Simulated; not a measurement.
Partial pair distribution functions of a relaxed model of amorphous indium oxide (In₂₈O₄₂), broadened by 0.06 Å; density 6.29 g/cm³. Level of theory: PBE, scalar-relativistic without spin-orbit coupling (plane waves to 420 eV, PAW).

It comes from a melt-quench run on a machine-learned potential (CHGNet), relaxed afterwards by DFT. O atoms were pushed apart under 1.9 Å during the dynamics, to hinder bonds among them. The hot cell started wider than the set density and was brought back towards it in steps. It is the lowest in DFT energy of 2 quenches. It is a model cell: composition and starting density were chosen by hand, and all elements were melted together. No dispersion term was used. A short ab initio anneal came between quench and relaxation. Its density started from a set value of 6.29 and ended at 6.29 g/cm³. The simulated quench (nominally 130 K/ps over its main leg) is rapid and tends to freeze in more defects than a deposited or slowly cooled glass has. Values belong to this one cell and scatter from quench to quench. The volume was held where the preparation left it and the shape relaxed, at a PBE pressure of -1.5 GPa (tension). Stress components on the final sampling reach 1.5 GPa.

| r (Å) | g In-O | g In-In | g O-O |
|---|---|---|---|
| 1.85 | 0.00 | 0.00 | 0.00 |
| 1.95 | 0.28 | 0.00 | 0.00 |
| 2.05 | 4.11 | 0.00 | 0.00 |
| 2.15 | 8.72 | 0.00 | 0.00 |
| 2.25 | 5.31 | 0.00 | 0.00 |
| 2.35 | 1.65 | 0.00 | 0.00 |
| 2.45 | 0.52 | 0.00 | 0.00 |
| 2.55 | 0.42 | 0.00 | 0.04 |
| 2.65 | 0.23 | 0.00 | 0.54 |
| 2.75 | 0.15 | 0.00 | 1.38 |
| 2.85 | 0.15 | 0.00 | 1.95 |
| 2.95 | 0.11 | 0.01 | 2.13 |
| 3.05 | 0.15 | 0.30 | 2.30 |
| 3.15 | 0.30 | 1.19 | 2.47 |
| 3.25 | 0.37 | 2.19 | 2.38 |
| 3.35 | 0.27 | 2.77 | 1.98 |
| 3.45 | 0.26 | 2.59 | 1.61 |
| 3.55 | 0.46 | 2.37 | 1.36 |
| 3.65 | 0.66 | 2.27 | 1.06 |
| 3.75 | 0.85 | 2.43 | 0.82 |
| 3.85 | 0.86 | 2.32 | 0.77 |
| 3.95 | 0.89 | 1.96 | 0.65 |
| 4.05 | 1.11 | 1.41 | 0.97 |
| 4.15 | 1.19 | 0.91 | 0.89 |
| 4.25 | 1.34 | 0.55 | 0.68 |
| 4.35 | 1.41 | 0.27 | 0.76 |
| 4.45 | 1.41 | 0.22 | 0.59 |
| 4.55 | 1.46 | 0.52 | 0.58 |
| 4.65 | 1.45 | 0.59 | 0.57 |

Within 2.76 Å each In has 5.29 O neighbours on average.
